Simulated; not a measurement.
Consider a 16-atom cell of (Zr,W)N started in the rock salt structure, site fractions Zr 0.500, W 0.500, short-range order 0.00 in the first shell of the mixed sites (0 is random, a negative value favours unlike neighbours), space group R-3m at the end, an ordered arrangement that its symmetry holds. Its start:

```xyz
16
Lattice="0.0034 4.4910 4.4910 4.4944 0.0000 4.4944 4.4944 4.4944 0.0000" Properties=species:S:1:pos:R:3 pbc="T T T"
Zr     0.0000     0.0000     0.0000
Zr     2.2472     2.2472     0.0000
Zr     2.2472     0.0000     2.2472
Zr     4.4944     2.2472     2.2472
W      0.0017     2.2455     2.2455
W      2.2489     4.4927     2.2455
W      2.2489     2.2455     4.4927
W      4.4960     4.4927     4.4927
N      2.2109     2.2835     2.2835
N      4.4580     4.5307     2.2835
N      4.4580     2.2835     4.5307
N      6.7052     4.5307     4.5307
N      2.2869     4.4547     4.4547
N      4.5340     6.7019     4.4547
N      4.5340     4.4547     6.7019
N      6.7812     6.7019     6.7019
```

The mixing enthalpy is taken against the end members in the rock salt type (which need not be the stable form of WN), relaxed in the same cell and mesh, with WN held in the symmetric form, which may not be a minimum.

All values below come from PBE (plane waves to 420 eV, PAW). No spin–orbit coupling; with elements this heavy it can move edges by tenths of an eV. Its k-point mesh 5×5×5, Fermi–Dirac width 0.05 eV.

```csv
end member,weight,volume per atom (Å³)
ZrN,0.500,12.13
WN,0.500,10.31
```

**Question.** Predict the alloy's volume, bond lengths and mixing enthalpy.

**Answer.** 
- volume per atom: 11.06 Å³
- N–Zr bonds: 2.262 Å on average, from 2.262 to 2.262 (24)
- N–W bonds: 2.196 Å on average, from 2.196 to 2.196 (24)
- mixing enthalpy per site of the mixed sublattice: -152 meV
- departure of the mean lattice parameter from Vegard's line: -0.4 %
